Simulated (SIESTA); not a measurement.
Input and output of a self-consistent single point for N2 (P4_2/mnm, 4 atoms in the cell) (SIESTA).

Computed with LDA PW92, numerical atomic orbitals DZP, PseudoDojo LDA standard norm-conserving potentials (rewritten from UPF to PSML) in SIESTA.

```
N2
1.0
    4.14736     0.00000     0.00000
    0.00000     4.14736     0.00000
    0.00000     0.00000     5.42877
N
4
Direct
  0.90428   0.90428   0.00000
  0.09572   0.09572   0.00000
  0.59572   0.40428   0.50000
  0.40428   0.59572   0.50000
```

Reference input (self-consistent single point, DFT, GGA PBEsol, numerical atomic orbitals DZP, PseudoDojo PBEsol standard norm-conserving potentials (rewritten from UPF to PSML)): XC.functional = GGA; XC.authors = PBEsol; potentials = PseudoDojo PBEsol standard; PAO.BasisSize = DZP; PAO.EnergyShift = 0.01 Ry; MeshCutoff = 400 Ry; kgrid.MonkhorstPack = 6 6 4; OccupationFunction = FD; ElectronicTemperature = 10 K; MaxSCFIterations = 150; SCF.Mixer.Method = Pulay; SCF.Mixer.Weight = 0.2. This run's input differs from it in these lines:

```diff
@@ -1,2 +1,2 @@
-# files in the folder: N.psml (PseudoDojo PBEsol standard)
+# files in the folder: N.psml (PseudoDojo LDA standard)
 SystemName  N2
@@ -23,4 +23,4 @@
 
-XC.functional                GGA
-XC.authors                   PBEsol
+XC.functional                LDA
+XC.authors                   PW92
 PAO.BasisSize                DZP
```

The program printed (abridged):

```
        iscf     Eharris(eV)        E_KS(eV)     FreeEng(eV)     dDmax    Ef(eV) dHmax(eV)
   scf:    1    -1135.107769    -1123.697978    -1123.697978  0.651969 -9.104972  0.460596
   scf:    2    -1123.765899    -1123.732674    -1123.732674  0.013795 -9.068249  0.329981
   scf:    3    -1123.801728    -1123.771964    -1123.771964  0.036209 -8.967319  0.055575
   scf:    4    -1123.773318    -1123.772672    -1123.772672  0.005437 -8.935044  0.008666
   scf:    5    -1123.772679    -1123.772677    -1123.772677  0.000517 -8.927937  0.003846
   scf:    6    -1123.772683    -1123.772680    -1123.772680  0.000328 -8.927495  0.000910
   scf:    7    -1123.772681    -1123.772680    -1123.772680  0.000115 -8.927258  0.000016
   scf:    8    -1123.772680    -1123.772680    -1123.772680  0.000001 -8.927251  0.000008
SCF Convergence by DM+H criterion
max |DM_out - DM_in|         :     0.0000010005
max |H_out - H_in|      (eV) :     0.0000080634
SCF cycle converged after 8 iterations

Using DM_out to compute the final energy and forces

siesta: E_KS(eV) =            -1123.7727

siesta: E_KS - E_eggbox =     -1123.7727

siesta: Atomic forces (eV/Ang):
     1    0.035653    0.035653   -0.000000
     2   -0.035653   -0.035653   -0.000000
     3   -0.035653    0.035653    0.000000
     4    0.035653   -0.035653    0.000000
   Tot   -0.000000   -0.000000    0.000000
   Max    0.035653
   Res    0.029111    sqrt( Sum f_i^2 / 3N )
   Max    0.035653    constrained

Stress tensor Voigt[x,y,z,yz,xz,xy] (kbar):       35.04       35.04       36.23        0.00        0.00       -0.00
(Free)E + p*V (eV/cell)    -1125.8381
   [... lines left out ...]
siesta: FreeEng =     -1123.772680
   [... lines left out ...]
siesta:     0.021871   -0.000000   -0.000000
siesta:    -0.000000    0.021871    0.000000
siesta:     0.000000    0.000000    0.022615

siesta: Cell volume =         93.378243 Ang**3

siesta: Pressure (static):
siesta:                Solid            Molecule  Units
siesta:          -0.00024091         -0.00024800  Ry/Bohr**3
siesta:          -0.02211912         -0.02277060  eV/Ang**3
siesta:         -35.43873610        -36.48252283  kBar
```

The run converged in 8 iterations. Against the reference run the pressure goes from -1.83 to -3.54 GPa, the largest force goes from 0.681 to 0.050 eV/Å and the gap on the mesh goes from 6.768 to 6.648 eV.

The starting cell comes from a database of computed structures (which also holds hypothetical and non-ambient phases and stackings), without a prior relaxation at this level. Its lattice was rescaled by a random factor within 2.5 % of one. Values carry the incompleteness of an atom-centred basis. With a pressure of about -4 GPa the cell is away from its equilibrium volume at this level.
